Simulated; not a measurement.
```xyz
2
Lattice="0.0000 2.7194 2.7194 2.7194 0.0000 2.7194 2.7194 2.7194 0.0000" Properties=species:S:1:pos:R:3 pbc="T T T"
Ga     0.0000     0.0000     0.0000
P      1.3597     1.3597     1.3597
```

Levels: band masses from PBEsol with spin-orbit coupling, rigid bands; dielectric response from r2SCAN.

**Question.** Estimate the Fröhlich constants and the polar-limited mobilities at 300 K.

**Answer.** electrons: mass 0.35 mₑ, α = 0.186, about 990 cm²/(V·s) by the iterated Boltzmann equation for weak coupling; holes: mass 0.48 mₑ, α = 0.22, about 600 cm²/(V·s) by the iterated Boltzmann equation for weak coupling (ε∞ 9.3, static ε 11.4, LO 49 meV).

Model: isotropic Fröhlich coupling of one parabolic band to one effective longitudinal optical (LO) phonon, from the dielectric constants and phonon modes at the zone centre, chosen so that α equals the sum over the polar modes. Acoustic, nonpolar, intervalley and impurity scattering are left out, and they lower the mobility further; with several valleys or bands the averaged mass is a rough stand-in. Semilocal functionals tend to overestimate ε∞, which makes α low and the mobility high.
